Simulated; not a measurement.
CdS: 1 layer

The reference is CdS in the zinc blende structure (space group F-43m, No. 216; a = 5.9271 Å). Axes: x, y, z lie along the cube axes.

The change: a free-standing slab of 1 layer (2 atoms, 2 a layer) is cut normal to [110], with 15 Å of vacuum and the in-plane cell held at bulk.

Level of theory: PBE, PAW, 420 eV (without spin-orbit coupling), earlier PAW set. Γ-centred 8×6×1 mesh, Fermi–Dirac width 0.05 eV, for the changed cell.

The layer's space group (with vacuum) amounts to Pmm2 (No. 25) and the shortest interatomic distance decreases by 0.245 Å (2.567 Å → 2.322 Å). The band gap goes up by 0.93 eV to 1.97 eV and the gap character comes out as indirect, U → Γ. The smallest direct gap rises by 1.28 eV, from 1.04 eV to 2.32 eV.

Whether these cells are dynamically stable was not tested. Labels are those of the standard path for the cell's own space group.
